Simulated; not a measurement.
Step 6 of a relaxation of a melt-quenched model of amorphous Si30N40H6. It is a model cell: composition and starting density were chosen by hand, and all elements were melted together.

```xyz
76
Lattice="9.3589 0.0000 0.0000 0.0000 9.3589 0.0000 0.0000 0.0000 9.3589" Properties=species:S:1:pos:R:3 pbc="T T T"
Si     8.2538     0.6754     0.7416
Si     8.5152     4.5804     5.4127
Si     1.4032     3.7459     5.3286
Si     0.8796     8.7922     2.4523
Si     6.9494     8.3138     2.9990
Si     1.7410     0.6326     5.3347
Si     6.5325     8.9048     6.1666
Si     0.7413     6.2137     0.6953
Si     4.0721     8.7166     4.3541
Si     1.7513     6.4963     3.7110
Si     7.2373     3.2994     2.5557
Si     9.1049     3.8546     0.2910
Si     2.6409     1.6932     2.8637
Si     5.0565     3.3091     0.4579
Si     6.7306     5.8365     0.9728
Si     8.9799     8.0666     4.9622
Si     2.9640     0.8888     0.2263
Si     3.2537     5.8685     5.6731
Si     7.2833     2.5081     7.3983
Si     5.7200     8.4435     9.1005
Si     0.7285     1.9274     7.7725
Si     8.1964     7.0814     7.6464
Si     8.3753     5.8152     2.9615
Si     3.6881     8.4593     7.1813
Si     5.4242     4.3927     6.2413
Si     6.2558     2.2045     5.0903
Si     2.4995     3.9537     8.4029
Si     4.7177     5.7425     8.1981
Si     5.5023     0.9616     2.1571
Si     0.8327     8.5755     7.9143
N      2.4169     4.3879     6.7217
N      8.5458     2.4884     1.4561
N      3.6253     6.7316     7.2807
N      9.3220     0.6046     8.6786
N      1.0392     2.0424     6.0507
N      6.7336     8.1450     7.7235
N      6.4889     0.2901     0.8279
N      1.5736     2.8476     3.4510
N      3.9803     4.4289     9.1332
N      4.1706     1.9292     1.4147
N      5.4584     6.7204     0.1580
N      7.0606     3.5816     5.9396
N      2.1498     9.1354     6.8270
N      7.9881     4.3316     3.6728
N      0.7541     9.1087     4.1882
N      4.8282     8.8616     5.9001
N      7.0654     1.1856     6.2669
N      4.9242     5.5753     5.1403
N      7.3166     8.3654     4.6797
N      8.5626     9.0044     2.0685
N      7.9841     5.7071     6.6599
N      1.4195     7.0876     2.0470
N      0.1892     7.2293     8.8224
N      9.1266     8.1407     6.6136
N      8.7603     3.1061     8.1259
N      2.2431     5.0649     4.4367
N      4.8057     2.8352     5.7027
N      1.2933     4.6210     0.1687
N      6.2010     4.1535     1.4371
N      4.1424     9.1769     8.7388
N      5.9409     2.5211     8.5083
N      6.9930     6.7155     2.4606
N      8.5658     5.3337     1.1866
N      2.0295     0.5347     1.7027
N      6.3876     2.0059     3.3113
N      5.2287     8.8777     3.0152
N      9.3422     6.5153     4.2136
N      2.2107     2.2205     8.6692
N      2.9976     7.3874     4.5115
N      3.1534     0.8632     4.2738
H      1.4869     3.6728     2.8677
H      5.2709     1.8862     8.0404
H      7.3273     5.1707     7.2606
H      4.9102     5.3047     4.1555
H      3.8473     2.5313     5.5723
H     -0.0366     2.3317     2.1458
```

These are PBE, scalar-relativistic without spin-orbit coupling (plane waves to 420 eV, PAW) values and carry that method's errors. Sampling: the zone centre alone; Fermi-Dirac width 0.02 eV; no spin polarisation.

Problem. List the forces that the calculation returns.

Solution. 
```tsv
atom	Fx	Fy	Fz
Si1	-0.08	0.01	-0.02
Si2	0.10	-0.01	-0.04
Si3	-0.11	0.05	0.06
Si4	0.01	-0.06	-0.02
Si5	-0.01	0.08	-0.01
Si6	0.01	0.06	-0.03
Si7	-0.01	0.10	-0.02
Si8	-0.11	-0.02	-0.05
Si9	0.01	0.06	-0.06
Si10	0.02	0.07	-0.03
Si11	-0.01	0.02	-0.11
Si12	0.02	-0.03	0.19
Si13	0.20	-0.05	-0.12
Si14	0.17	0.07	-0.08
Si15	0.03	0.13	-0.33
Si16	-0.05	-0.04	-0.06
Si17	0.18	0.21	0.09
Si18	0.01	0.06	0.03
Si19	-0.04	0.06	0.02
Si20	0.02	-0.12	0.02
Si21	-0.03	0.12	-0.01
Si22	-0.07	-0.10	0.13
Si23	-0.28	-0.07	0.03
Si24	0.11	-0.02	-0.09
Si25	-0.01	-0.03	0.00
Si26	0.06	-0.08	-0.07
Si27	-0.05	0.07	-0.13
Si28	0.03	0.02	0.06
Si29	0.10	0.02	-0.01
Si30	-0.30	0.02	-0.29
N31	0.05	-0.04	0.01
N32	-0.05	0.05	-0.07
N33	-0.06	0.04	-0.03
N34	0.14	-0.08	-0.02
N35	-0.03	-0.07	0.01
N36	0.02	0.02	-0.05
N37	0.05	0.04	-0.02
N38	-0.16	-0.04	0.32
N39	0.01	0.04	0.05
N40	-0.15	-0.09	0.00
N41	-0.11	0.04	0.00
N42	-0.04	-0.05	0.09
N43	-0.01	-0.11	0.22
N44	-0.01	-0.03	0.00
N45	0.03	0.01	0.03
N46	-0.03	-0.02	0.07
N47	0.00	-0.12	0.00
N48	0.03	0.02	0.07
N49	0.00	0.00	0.04
N50	-0.05	0.01	0.00
N51	-0.33	-0.17	0.36
N52	0.00	0.01	0.06
N53	0.18	0.08	0.08
N54	0.06	-0.01	0.10
N55	-0.04	0.02	-0.01
N56	-0.06	-0.12	-0.04
N57	-0.27	-0.05	-0.01
N58	0.04	0.01	-0.05
N59	0.01	-0.03	0.00
N60	-0.14	0.06	0.02
N61	-0.11	-0.14	-0.05
N62	0.06	-0.11	0.02
N63	0.25	-0.06	0.14
N64	0.00	-0.08	-0.11
N65	-0.04	-0.01	0.05
N66	-0.01	0.00	0.01
N67	0.08	0.02	-0.10
N68	-0.04	-0.11	0.06
N69	-0.04	-0.05	0.06
N70	0.02	-0.05	0.04
H71	0.01	0.25	-0.19
H72	0.08	0.05	0.09
H73	0.37	0.30	-0.32
H74	0.00	-0.03	-0.05
H75	0.25	0.06	0.01
H76	0.07	-0.03	0.10
```
(forces in eV/Å)
